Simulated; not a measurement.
Time series of an NVE run of composition SiGe3, cell Si16Ge48, brought to this temperature after a much hotter stage, at a temperature that wasn't checked against the liquidus, so perhaps supercooled [in the run: it was liquid; density 4.66 g/cm³]. Method: PBE (plane waves, PAW). Free energies are counted from the first row's. On the run's last frame a denser k-mesh moved the forces by 0.099 eV/Å rms, the static pressure by 0.07 GPa and the free energy by 7 meV/atom, which is about how far such values are converged.

| t (fs) | F − F0 (eV) | E_kin (eV) | P (GPa) |
|---|---|---|---|
| 0.0 | 0.000 | 11.016 | -0.13 |
| 84.0 | 0.214 | 10.803 | 0.39 |
| 168.0 | 1.051 | 9.966 | 0.39 |
| 252.0 | 1.050 | 9.970 | 0.40 |
| 336.0 | -1.192 | 12.208 | -0.09 |
| 420.0 | 0.874 | 10.143 | 1.06 |
| 504.0 | 1.158 | 9.860 | 1.29 |
| 588.0 | 0.437 | 10.581 | 0.64 |
| 672.0 | 0.616 | 10.403 | 0.81 |
| 756.0 | 0.751 | 10.265 | 0.64 |
| 840.0 | 0.832 | 10.184 | 0.20 |
| 924.0 | 1.063 | 9.953 | -0.96 |
| 1008.0 | 1.190 | 9.829 | -0.35 |
| 1092.0 | 0.789 | 10.229 | 0.08 |
| 1176.0 | 0.076 | 10.942 | -0.33 |
| 1260.0 | 0.860 | 10.157 | 0.40 |
| 1344.0 | 0.438 | 10.578 | 0.41 |
| 1428.0 | 0.983 | 10.034 | 0.85 |
| 1512.0 | -1.221 | 12.237 | 0.30 |
| 1596.0 | 1.324 | 9.693 | 0.92 |
| 1680.0 | 0.736 | 10.280 | 0.61 |
| 1764.0 | 0.957 | 10.061 | 1.23 |
| 1848.0 | -0.157 | 11.174 | 0.86 |
| 1932.0 | -0.379 | 11.396 | 0.57 |
| 2016.0 | -0.063 | 11.080 | 1.32 |
| 2100.0 | -0.218 | 11.234 | 0.50 |
| 2184.0 | 0.284 | 10.732 | 0.83 |
| 2268.0 | 1.678 | 9.339 | 0.67 |
| 2352.0 | 0.776 | 10.241 | 0.45 |
| 2436.0 | 0.049 | 10.967 | 0.50 |
| 2520.0 | 0.943 | 10.074 | -0.10 |
| 2604.0 | 1.133 | 9.885 | 0.11 |
| 2688.0 | 0.349 | 10.665 | -0.12 |
| 2772.0 | 1.205 | 9.813 | 0.60 |
| 2856.0 | 0.798 | 10.218 | 0.60 |
| 2940.0 | 0.254 | 10.762 | 0.37 |
| 3024.0 | -0.190 | 11.204 | -0.44 |
| 3108.0 | 0.880 | 10.138 | 0.13 |
| 3192.0 | 0.370 | 10.647 | 0.75 |
| 3276.0 | 1.123 | 9.892 | 0.24 |
| 3360.0 | -0.856 | 11.871 | -0.09 |
| 3444.0 | 0.295 | 10.723 | -0.34 |
| 3528.0 | 0.777 | 10.239 | 0.29 |
| 3612.0 | 1.097 | 9.919 | 0.48 |
| 3696.0 | 0.059 | 10.958 | -0.20 |
| 3780.0 | 0.340 | 10.676 | 0.17 |
| 3864.0 | 0.715 | 10.302 | -0.12 |
| 3948.0 | 0.007 | 11.009 | 0.12 |
| 4032.0 | 2.060 | 8.958 | 1.13 |
| 4116.0 | 0.765 | 10.252 | -0.29 |
| 4200.0 | 0.672 | 10.345 | -0.53 |
| 4284.0 | -0.504 | 11.519 | -0.01 |
| 4368.0 | 0.362 | 10.654 | 0.44 |
| 4452.0 | 1.666 | 9.351 | 0.85 |
| 4536.0 | 0.372 | 10.645 | -0.66 |
| 4620.0 | 1.212 | 9.805 | -0.18 |
| 4704.0 | 1.902 | 9.115 | 0.49 |
| 4788.0 | 1.167 | 9.851 | -0.47 |
| 4872.0 | -0.101 | 11.117 | 0.01 |
| 4956.0 | 0.339 | 10.677 | 0.62 |
| 5040.0 | 0.876 | 10.139 | 0.06 |
| 5124.0 | 0.504 | 10.512 | 0.20 |
| 5208.0 | 1.115 | 9.901 | 0.78 |
| 5292.0 | 0.349 | 10.671 | 0.19 |
| 5376.0 | -0.009 | 11.024 | 0.96 |
| 5460.0 | 0.547 | 10.470 | 0.59 |
| 5544.0 | 1.335 | 9.683 | -0.53 |
| 5628.0 | 0.668 | 10.347 | -0.14 |
| 5712.0 | 1.581 | 9.435 | 0.69 |
| 5796.0 | 0.546 | 10.471 | -0.70 |

Q: Estimate the mean temperature and pressure of the run and judge its energy conservation.

A: With 3N − 3 = 189 degrees of freedom, T = 2⟨E_kin⟩/((3N − 3)k_B) = 1272 ± 6 K over all steps; mean pressure 0.33 ± 0.10 GPa; F + E_kin drifts by 0.00 meV/atom per ps, negligible against the mean kinetic energy.
